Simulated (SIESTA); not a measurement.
A self-consistent single point of VCu₃S₄ (P-43m, 8 atoms in the cell) with SIESTA

Method of the run: GGA PBEsol, numerical atomic orbitals DZP, PseudoDojo PBEsol standard norm-conserving potentials (rewritten from UPF to PSML) run with SIESTA.

This input was run:

```
# files in the folder: V.psml Cu.psml S.psml (PseudoDojo PBEsol standard)
SystemName  VCu3S4
SystemLabel VCu3S4

NumberOfAtoms                8
NumberOfSpecies              3
%block ChemicalSpeciesLabel
  1 23 V
  2 29 Cu
  3 16 S
%endblock ChemicalSpeciesLabel
LatticeConstant              1.0 Ang
%block LatticeVectors
     5.369880000    0.000000000    0.000000000
     0.000000000    5.369880000    0.000000000
     0.000000000    0.000000000    5.369880000
%endblock LatticeVectors
AtomicCoordinatesFormat      Fractional
%block AtomicCoordinatesAndAtomicSpecies
     0.000000000    0.000000000    0.000000000  1
     0.000000000    0.500000000    0.000000000  2
     0.500000000    0.000000000    0.000000000  2
     0.000000000    0.000000000    0.500000000  2
     0.762920000    0.237080000    0.762920000  3
     0.237080000    0.237080000    0.237080000  3
     0.237080000    0.762920000    0.762920000  3
     0.762920000    0.762920000    0.237080000  3
%endblock AtomicCoordinatesAndAtomicSpecies

XC.functional                GGA
XC.authors                   PBEsol
PAO.BasisSize                DZP
PAO.EnergyShift              0.01 Ry
MeshCutoff                   300 Ry
%block kgrid.MonkhorstPack
    5   0   0  0.0
    0   5   0  0.0
    0   0   5  0.0
%endblock kgrid.MonkhorstPack
OccupationFunction           FD
ElectronicTemperature        0.05 eV

MaxSCFIterations             150
SCF.Mixer.Method             Pulay
SCF.Mixer.Weight             0.1
SCF.Mixer.History            6
SCF.DM.Tolerance             1.0E-04
Diag.ParallelOverK           true
WriteForces                  true
```

Output (repeated stretches shortened):

```
reinit: Reading from file input.fdf

reinit: System Name: VCu3S4
reinit: System Label: VCu3S4

coor:   Atomic-coordinates input format  =     Fractional

siesta: Atomic coordinates (Bohr) and species
siesta:      0.00000   0.00000   0.00000  1        1
siesta:      0.00000   5.07380   0.00000  2        2
siesta:      5.07380   0.00000   0.00000  2        3
siesta:      0.00000   0.00000   5.07380  2        4
siesta:      7.74181   2.40579   7.74181  3        5
siesta:      2.40579   2.40579   2.40579  3        6
siesta:      2.40579   7.74181   7.74181  3        7
siesta:      7.74181   7.74181   2.40579  3        8

siesta: System type = bulk

initatomlists: Number of atoms, orbitals, and projectors:      8   128   144

siesta: ******************** Simulation parameters ****************************
redata: Spin configuration                          = none
redata: Time-Reversal Symmetry                      = T
redata: Number of Atomic Species                    =        3
redata: Mesh Cutoff                                 =   300.0000 Ry
redata: Net charge of the system                    =     0.0000 |e|
redata: Min. number of SCF Iter                     =        0
redata: Max. number of SCF Iter                     =      150
redata: SCF convergence failure will abort job
redata: SCF mix quantity                            = Hamiltonian
redata: Mix DM or H after convergence               =   F
redata: Recompute H after scf cycle                 =   F
redata: Mix DM in first SCF step                    =   T
redata: No kicks to SCF
redata: DM Mixing Weight for Kicks                  =     0.5000
redata: Require Harris convergence for SCF          =   F
redata: Harris energy tolerance for SCF             =     0.000100 eV
redata: Require DM convergence for SCF              =   T
redata: DM tolerance for SCF                        =     0.000100
redata: Require EDM convergence for SCF             =   F
redata: EDM tolerance for SCF                       =     0.001000 eV
redata: Require H convergence for SCF               =   T
redata: Hamiltonian tolerance for SCF               =     0.001000 eV
redata: Require (free) Energy convergence for SCF   =   F
redata: (free) Energy tolerance for SCF             =     0.000100 eV
redata: Using DFT-D3 dispersion                     =   F
redata: Using Saved Data (generic)                  =   F
redata: Method of Calculation                       = Diagonalization
redata: Electronic Temperature                      =   580.2259 K
redata: Number of TDED substeps                     =        3
redata: Dynamics option                             = Single-point calculation
redata: Save all siesta data in one NC              =   F
redata: ***********************************************************************

%block SCF.Mixers
  Pulay
%endblock SCF.Mixers

%block SCF.Mixer.Pulay
  # Mixing method
  method pulay
  variant stable

  # Mixing options
  weight 0.1000
  weight.linear 0.1000
  history 6
%endblock SCF.Mixer.Pulay

DM_history_depth set to one: no extrapolation allowed by default for geometry relaxation
Size of DM history Fstack: 1
Total number of electrons:    94.000000
Total ionic charge:    94.000000

* ProcessorY, Blocksize:    1  64

* Orbital distribution balance (max,min):   128   128

 Kpoints in:           75 . Kpoints trimmed:           63

siesta: k-grid: Number of k-points = 63
siesta: k-points from Monkhorst-Pack grid
siesta: k-cutoff (effective) =    13.425 Ang
siesta: k-point supercell and displacements
siesta: k-grid:     5     0     0      0.000
siesta: k-grid:     0     5     0      0.000
siesta: k-grid:     0     0     5      0.000

diag: Algorithm                                     = D&C
diag: Parallel over k                               =   F
diag: Use parallel 2D distribution                  =   F
diag: Parallel block-size                           = 64
diag: Parallel distribution                         =     1 x     1
diag: Used triangular part                          = Lower
diag: Absolute tolerance                            =  0.100E-15
diag: Orthogonalization factor                      =  0.100E-05
diag: Memory factor                                 =  1.0000

superc: Internal auxiliary supercell:     5 x     5 x     5  =     125
superc: Number of atoms, orbitals, and projectors:   1000  16000  18000

                        Single-point calculation

superc: Internal auxiliary supercell:     5 x     5 x     5  =     125
superc: Number of atoms, orbitals, and projectors:   1000  16000  18000

outcell: Unit cell vectors (Ang):
        5.369880    0.000000    0.000000
        0.000000    5.369880    0.000000
        0.000000    0.000000    5.369880

outcell: Cell vector modules (Ang)   :    5.369880    5.369880    5.369880
outcell: Cell angles (23,13,12) (deg):     90.0000     90.0000     90.0000
outcell: Cell volume (Ang**3)        :    154.8438
new_DM -- step:     1
Initializing Density Matrix...

Attempting to read DM from file... Failed...
DM filled with atomic data:

InitMesh: MESH = 60 x 60 x 60 = 216000
InitMesh: Mesh cutoff (required, used) =   300.000   345.045 Ry

stepf: Fermi-Dirac step function

        iscf     Eharris(eV)        E_KS(eV)     FreeEng(eV)     dDmax    Ef(eV) dHmax(eV)
   scf:    1   -16549.218211   -17980.104152   -17980.164843  1.763777  1.401503 97.940103
   scf:    2   -18494.134305   -18630.516877   -18630.516877  2.176672 -1.848215 42.050032
   scf:    3   -18671.241555   -18653.048467   -18653.048467  0.204142 -2.366628 26.885030
   scf:    4   -18462.127722   -18615.637799   -18615.700601  0.911677 -3.800291 41.188357
   scf:    5   -18522.508564   -18641.451193   -18641.451193  1.045376 -2.454445 34.559956
   scf:    6   -18677.216974   -18667.952780   -18667.952780  0.315131 -3.585777  5.438988
   [... 5 lines left out ...]
   scf:   12   -18669.847834   -18669.849209   -18669.849211  0.004433 -3.566294  0.157571
   scf:   13   -18669.850809   -18669.850514   -18669.850516  0.002934 -3.556416  0.006571
   scf:   14   -18669.850516   -18669.850515   -18669.850517  0.000060 -3.556318  0.001332
   scf:   15   -18669.850517   -18669.850516   -18669.850518  0.000184 -3.556856  0.000778
   scf:   16   -18669.850516   -18669.850516   -18669.850518  0.000061 -3.556875  0.000253

SCF Convergence by DM+H criterion
max |DM_out - DM_in|         :     0.0000608914
max |H_out - H_in|      (eV) :     0.0002528402
SCF cycle converged after 16 iterations

Using DM_out to compute the final energy and forces

siesta: E_KS(eV) =           -18669.8505

siesta: E_KS - E_eggbox =    -18669.8505

siesta: Atomic forces (eV/Ang):
     1    0.000000    0.000000   -0.000000
     2   -0.000000   -0.000000   -0.000000
     3    0.000000    0.000000   -0.000000
     4    0.000000    0.000000   -0.000000
     5   -0.064916    0.064916   -0.064916
     6    0.064916    0.064916    0.064916
     7    0.064916   -0.064916   -0.064916
     8   -0.064916   -0.064916    0.064916
   Tot   -0.000000   -0.000000   -0.000000
   Max    0.064916
   Res    0.045903    sqrt( Sum f_i^2 / 3N )
   Max    0.064916    constrained

Stress tensor Voigt[x,y,z,yz,xz,xy] (kbar):       20.85       20.85       20.85        0.00        0.00       -0.00
(Free)E + p*V (eV/cell)   -18671.8657
Target enthalpy (eV/cell)   -18669.8505

siesta: Program's energy decomposition (eV):
siesta: Ebs     =     -2934.273143
siesta: Eions   =     24212.667692
siesta: Ena     =      2115.003674
siesta: Ekin    =      8352.246900
siesta: Enl     =     -2549.107352
siesta: Eso     =         0.000000
siesta: Edftu   =         0.000000
siesta: DEna    =       153.424243
siesta: DUscf   =         9.502889
siesta: DUext   =         0.000000
siesta: Ex      =     -2379.636687
siesta: Ec      =      -158.616491
siesta: Exc     =     -2538.253178
siesta: Eharris =    -18669.850516
siesta: Etot    =    -18669.850516
siesta: FreeEng =    -18669.850518

siesta: Atomic forces (eV/Ang):
siesta:      1    0.000000    0.000000   -0.000000
siesta:      2   -0.000000   -0.000000   -0.000000
siesta:      3    0.000000    0.000000   -0.000000
siesta:      4    0.000000    0.000000   -0.000000
siesta:      5   -0.064916    0.064916   -0.064916
siesta:      6    0.064916    0.064916    0.064916
siesta:      7    0.064916   -0.064916   -0.064916
siesta:      8   -0.064916   -0.064916    0.064916
siesta: ----------------------------------------
siesta:    Tot   -0.000000   -0.000000   -0.000000

siesta: Stress tensor (static) (eV/Ang**3):
siesta:     0.013014   -0.000000   -0.000000
siesta:    -0.000000    0.013014    0.000000
siesta:     0.000000    0.000000    0.013014

siesta: Cell volume =        154.843772 Ang**3

siesta: Pressure (static):
siesta:                Solid            Molecule  Units
siesta:          -0.00014174         -0.00011596  Ry/Bohr**3
siesta:          -0.01301435         -0.01064676  eV/Ang**3
siesta:         -20.85129072        -17.05798922  kBar
```

The run converged in 16 iterations.

The starting cell comes from a database of computed structures (which also holds hypothetical and non-ambient phases and stackings), without a prior relaxation at this level. Values carry the incompleteness of an atom-centred basis.

Cost on one core of a shared machine: roughly 60 s.
